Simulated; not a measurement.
Take ZnO in the wurtzite structure (space group P6_3mc, No. 186) as the base.

```xyz
4
Lattice="3.2795 0.0000 0.0000 -1.6397 2.8401 0.0000 0.0000 0.0000 5.2937" Properties=species:S:1:pos:R:3 pbc="T T T"
Zn     0.0000     1.8934     0.0077
Zn     1.6397     0.9467     2.6546
O      0.0000     1.8934     2.0145
O      1.6397     0.9467     4.6613
```

Cartesian axes are those of the cell as printed.

Calculations: PBE (PAW; 420 eV plane waves; without spin-orbit coupling).

Base values:

- Valence-band top at Γ: 0.00, 0.00, -0.08 eV
- Band gap: 0.74 eV
- Gap character: direct at Γ
- Electron mass: 0.14 mₑ (at Γ)

Modification: tensor shear ε_xz = +0.67 % (engineering shear γ = 0.0134); the atoms relax in the strained cell.

Problem. How does this affect the valence-band top at Γ?

Solution. The valence-band top at Γ (three highest levels, from the VBM) becomes 0.00, 0.00, -0.09 eV (base: 0.00, 0.00, -0.08 eV).

Problem. What does the calculation give for the stress after the change?

Solution. The stress (xx, yy, zz, yz, xz, xy; compression positive) amounts to (-0.02, 0.00, 0.00, 0.00, -0.50, 0.00) GPa.

Problem. What does the calculation give for the band gap after the change?

Solution. The band gap is still 0.74 eV.

Problem. Predict the new gap character.

Solution. The gap character remains direct at Γ.

Problem. How does this affect the electron mass?

Solution. The electron mass is still 0.14 mₑ (at Γ).

Effective masses come from finite differences of ±0.01 Å⁻¹. Stability against distortions was not tested. k-point labels follow each cell's own Brillouin zone.
